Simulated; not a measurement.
A run: C with a change (biaxial strain −1.12 %, plane normal [110], relaxed out of plane); the program, PBEsol, PAW, cutoff 420 eV, no SOC, earlier PAW set.

Input:

Input:
```yaml
crystal:
  lattice:
    - [2.4846739817, 0, 0]
    - [0, 3.513859643, 0]
    - [1.2423369909, 1.7569298215, 1.2634446582]
  atoms:
    - { symbol: C, position: [0, 0.5, 1] }
    - { symbol: C, position: [0.5, 0.25, 1] }
basis: { ecutwfc: 420, ecutrho_ratio: 4, xc_grid: 2, fft_grid_basis: typed }
kpoints: { mp_grid: { grid: [16, 16, 16] } }
hamiltonian:
  xc: pbesol
  dispersion: none
  pseudopotentials: { paw: { folder: ./paw }, kind: paw }
scf: { occupations: { method: fermi_dirac, width: 0.05 } }
relax: { f_tol: 0.005, max_steps: 50, cell: { stress_tol: 0.01, fix: [a, b, gamma] } }
output: { forces: true, stress: true }
checkpoint: { write: state.ck, write_every: 1000 }
```

Output (explanatory and most iteration lines left out):

```
Relaxation: its limit of steps is 50 (relax.max_steps)
Pseudopotential: C, paw, valence charge 4
Crystal: 2 atoms, lattice volume = 11.031 Å³
Basis set: ecut = 420 eV, 197 PW (Γ), exchange–correlation on 36×48×36 points (8 copies of the dense FFT grid, shifted against one another)
Bands: 8, of which v1, the nominal top of the filled ones, is band 4 counted from 1 (3 counted from 0)
Symmetry: 8 space group operations
Space group: Imma (ITA 74), of the structure as read, at distance tolerance 2.2e-5 Å
k-points: 621 of 4096
Functional: x = pbesol(κ = 0.804, μ = 0.12345679012345678), c = pbesol(β = 0.046)
SCF iter   1: F=—  HF=-493.937312 eV  |F-HF|=—  |Δ(HF+E_count)|=         —  Δρ=1.43e-1  dr2=1.56e0  ethr=3.10e-3  ⟨swp⟩=4.5  Hψ=31779  notcnv=0
SCF iter   2: F=—  HF=-493.412017 eV  |F-HF|=—  |Δ(HF+E_count)|=   5.25e-1  Δρ=6.05e-2  dr2=2.67e-1  ethr=3.10e-3  ⟨swp⟩=2.9  Hψ=14389  notcnv=0
SCF 1 converged in 6 iterations: F = -493.325618 eV  dr2 = 8.76e-11
relax step   1: F+E_penalty+E_count = -493.32561842 eV  Δ(F+E_penalty+E_count) = +0.000e0 eV  max|allowed force component| = 8.170e-2 eV/Å  Δτ_max = 0.0000 Å  P = +7.991 GPa  Ω = 11.031 Å³  fix = [a, b, gamma]  reactions: a +15.485, b +13.170 GPa  (6 SCF iters, dr2 threshold 1.00e-7 eV, accepted)
[... steps on the carried basis left out ...]
relax step   6: F+E_penalty+E_count = -493.32629924 eV  Δ(F+E_penalty+E_count) = -1.453e-6 eV  max|allowed force component| = 8.622e-6 eV/Å  Δτ_max = 0.0000 Å  P = +9.770 GPa  Ω = 10.989 Å³  energy of the carried Pulay correction = +1.406e-6 eV  fix = [a, b, gamma]  reactions: a +15.502, b +13.809 GPa  (6 SCF iters, dr2 threshold 4.16e-9 eV, accepted)
Crystal: 2 atoms, lattice volume = 10.989 Å³
SCF iter   1: F=—  HF=-493.326298 eV  |F-HF|=—  |Δ(HF+E_count)|=         —  Δρ=5.50e-8  dr2=1.65e-13  ethr=1.97e-8  ⟨swp⟩=3.4  Hψ=46880  notcnv=0
SCF iter   2: F=—  HF=-493.326299 eV  |F-HF|=—  |Δ(HF+E_count)|=   1.11e-6  Δρ=3.21e-8  dr2=6.01e-14  ethr=1.00e-14 (applied; sched 1.00e-12)  ⟨swp⟩=3.4  Hψ=9838  notcnv=0
SCF 7 converged in 7 iterations: F = -493.326299 eV  dr2 = 3.99e-16
SCF converged after 7 iterations
Free energy (F): -493.326299 eV
Internal energy: -493.326299 eV  (E = F + TS)
E sigma→0 (E₀):  -493.326299 eV
Fermi energy:    15.899605 eV
--- Forces (eV/Å), atoms counted from 1 ---
  atom   1  C      0.00000000     0.00000862     0.00000000
  atom   2  C     -0.00000000    -0.00000862    -0.00000000
--- Stress (GPa, compression-positive) ---
       15.501723      -0.000000      -0.000000
       -0.000000      13.808514      -0.000000
       -0.000000      -0.000000      -0.000451
  P = ⅓ Tr σ = 9.7699 GPa (97.699 kbar)
--- Relaxed structure (5 steps of the walk, 5 accepted, 2 SCFs on fresh bases) ---
  cell:  # Å, volume = 10.9887 Å³
    - [2.4846739817, 1.0916735051590762e-26, -4.91646039104466e-11]
    - [1.54385947668123e-26, 3.513859643, -2.254528972895184e-31]
    - [1.2423369908749042, 1.7569298215, 1.2586103833248798]
  atoms:
    - { symbol: C, position: [0.0, 0.5002372876584935, 1.0000000000000002] }
    - { symbol: C, position: [0.5, 0.2497627123415065, 1.0000000000000002] }
```

No phonon test of stability was made. The cell was made from C in the diamond structure (space group Fd-3m, No. 227) by this change: biaxial strain −1.12 %, plane normal [110], relaxed out of plane.
